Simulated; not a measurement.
Structures of equal composition on the (100) surface of rock-salt TiC: a layer of Al, one atom over each C; a layer of Al, one atom over each Ti. The slabs share one bottom face, and each structure is named by its start. These are constructed structures in small cells; real faces may alloy, dewet or reconstruct in larger ones, and not all known structures of the face are among them. Slabs of about 13 Å with all that they carry, Fermi-Dirac smearing of 0.1 eV. Bottom of the slabs: a bare face, its two planes held. Relaxed from the named starts with such symmetry as they have, on meshes of like density; energies extrapolated to zero smearing; no spin-orbit coupling, no U. Spin-polarised runs, if any, are marked in brackets, and their order is one that fits the cell; the others ran without spin.

Host crystal: rock-salt TiC, a metal or without a clear band gap (PBE).

These are PBE (plane waves to 420 eV, PAW) values and carry that method's errors.

Problem. Order them by energy per 1x1 cell (lowest first) at the level PBE.

Solution. a layer of Al, one atom over each C (0.000 eV), a layer of Al, one atom over each Ti (1.331 eV)
